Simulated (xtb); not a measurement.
xtb 6.7.1, GFN1-xTB: V(NtBu)(OH)(OSiH3)2 (CC(C)(C)[N]=[V]([OH])([O][SiH3])[O][SiH3]), 27 atoms. The geometry is a generated start, not checked to be a minimum at this level.

```yaml
method: GFN1-xTB
"--acc": 1 (default)
"--etemp (K)": 300 (default)
detailed input (--input): "none: ANC optimiser, Lindh (1995) Hessian, microcycle=20, maxdispl=1.0, hlow=0.01 (default)"
basis_functions: 94
valence_electrons: 68
```

```xyz
27

V      1.1030    -0.2491     1.1274
N     -0.2242     0.2348     0.3966
C     -1.3237     0.6176    -0.3887
C     -2.6117     0.5101     0.4497
C     -1.0990     2.0663    -0.8575
C     -1.3923    -0.3303    -1.5998
H     -3.4774     0.7827    -0.1483
H     -2.7237    -0.5121     0.8052
H     -2.5450     1.1739     1.3100
H     -1.9175     2.3949    -1.4926
H     -1.0264     2.7220     0.0090
H     -0.1626     2.1176    -1.4104
H     -2.2077    -0.0473    -2.2611
H     -0.4468    -0.2828    -2.1384
H     -1.5405    -1.3508    -1.2506
O      1.1056     0.4085     2.6527
H      0.6817     0.9618     3.3103
O      1.0323    -1.9451     1.0671
Si     0.5721    -3.4727     0.9307
H     -0.8518    -3.5603     1.3040
H      1.3996    -4.2682     1.8507
H      0.7721    -3.8847    -0.4671
O      2.3622     0.2908     0.1266
Si     3.4095     1.2099    -0.6616
H      3.4061     0.7688    -2.0650
H      4.7376     1.0329    -0.0546
H      2.9683     2.6105    -0.5445
```

Charge 0 and multiplicity 1 are set for this test and not shown to be the ground state.

The structure is relaxed from this start with --opt LEVEL for the levels crude, sloppy, loose, lax, normal, tight, vtight, extreme, once each. Up to the end of the extreme run atoms move by at most 1.5 Å along an axis.

Which level is enough to come within 1 meV of the tightest end point?

tight: 94 cycles against 137, ending 0.73 meV above.

| level | cycles | energy above the extreme run (meV) | gradient norm (eV/Å) |
|---|---|---|---|
| crude | 6 | 76 | 0.49 |
| sloppy | 15 | 27 | 0.11 |
| loose | 15 | 27 | 0.11 |
| lax | 18 | 25 | 0.10 |
| normal | 35 | 7.9 | 0.025 |
| tight | 94 | 0.73 | 0.014 |
| vtight | 131 | 0.013 | 0.0061 |
| extreme | 137 | — | 0.0015 |
